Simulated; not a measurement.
MgGaNO (model structure, started from the AlSiCN type, P3m1, No. 156, 4 atoms in the cell) was calculated with dielectric-dependent PBEsol hybrid (PAW).

Numerical settings: plane-wave cutoff 460 eV, 9×9×6 k mesh (along the axes of the cell as run), Fermi–Dirac smearing 0.01 eV, exact-exchange fraction 0.222 as found, scalar-relativistic PAW data made under PBE.

Cell (relaxed with PBEsol):

```
GaMgNO
1.0
    3.23521     0.00000     0.00000
   -1.61761     2.80178     0.00000
    0.00000     0.00000     5.16346
Ga Mg O N
1 1 1 1
Direct
  0.33333   0.66667   0.50680
  0.66667   0.33333   0.00930
  0.33333   0.66667   0.12874
  0.66667   0.33333   0.60516
```

**Question.** Predict the band gap.

**Answer.** 
band gap: 3.76 eV (on the SCF k mesh)

Note: the relaxation could raise the start's symmetry but not lower it, so the cell can be a saddle point; cell and atoms aren't relaxed at this level (largest force component 0.12 eV/Å, pressure -3.5 GPa).

Spin–orbit coupling is not included.

Static lattice: no zero-point or thermal effects.

The result took roughly 2.6 core-minutes.

A model structure was made by putting elements into a prototype or built by hand; it is no filed structure, need not be a known phase, and can be a saddle point held by its symmetry.
